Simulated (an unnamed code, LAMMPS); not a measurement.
Amorphous carbon, 512 atoms, cooled at 50 K/ps under 3 GPa. Cell 16.93 × 16.93 × 16.93 Å, C512, 512 atoms. Prepared with LCBOP (C.lcbop) run with LAMMPS: heated to 4700 K at 1.8 g/cm3, cooled to 500 K at 50 K/ps under 3 GPa, released and minimised. 

Basis: localised support functions (accuracy medium) on a full density matrix. k-points: zone centre alone; occupations: Fermi-Dirac, 0.050 eV; spin polarisation not allowed. Spin-orbit coupling is left out.

The relaxation was stopped after a set number of steps, with force components up to 2.079 eV/Å left.

Problem. Predict the energy, gap and bonding from PBE, support functions at accuracy medium on the grid of 420 eV in the unnamed code.

Solution. 
energy over the perfect crystal(s), per atom: 0.707 eV/atom
electronic character of the cell: no gap resolved at this smearing
coordination (neighbours within 1.679 Å): 5.1 % 2-fold, 91.0 % 3-fold, 3.9 % 4-fold
C-C bonds, mean ± spread: 1.448 ± 0.058 Å
bond angles, mean ± spread: 118.8° ± 12.0°
pressure: 1.77 GPa
